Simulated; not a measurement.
Adsorption energy and surface dipole of H on the 1x1 (100) surface of LaB6 (cut with top plane La), one in a 2x2 cell, started at the site 'top B', worked from the runs' numbers; total energies count from the potentials' own zero.

Calculation: PBE (plane waves to 420 eV, PAW).

Set-up: 61 atoms, 7.7 Å thick at the start under the adsorbate (thin: gaps and levels are the slab's own); mesh 4x4x1; 0.1 eV smearing; dipole correction on; 28 atoms held, the rest relaxed; held to the start's symmetry, so lower structures may exist; no spin, no spin-orbit, no U, no dispersion correction. At the end it is bonded to B. In PBE it is, or lies within 0.03 eV of, the lowest of the starts that converged.

| quantity | value |
|---|---|
| slab with the adsorbate | -82525.826 eV |
| clean slab, same cell and mesh | -82509.473 eV |
| reference, ½ H2(g) | -15.872 eV |
| area of the cell | 69.06 Å² |
| change of the step from the bottom to the top vacuum level | 0.061 eV |

**Question.** What is the adsorption energy against this reference?

**Answer.** E(slab + adsorbate) − E(slab) − E(reference) = -0.48 eV, so in this state the adsorbate is more stable than in the reference, at a coverage of 1.45 a nm².
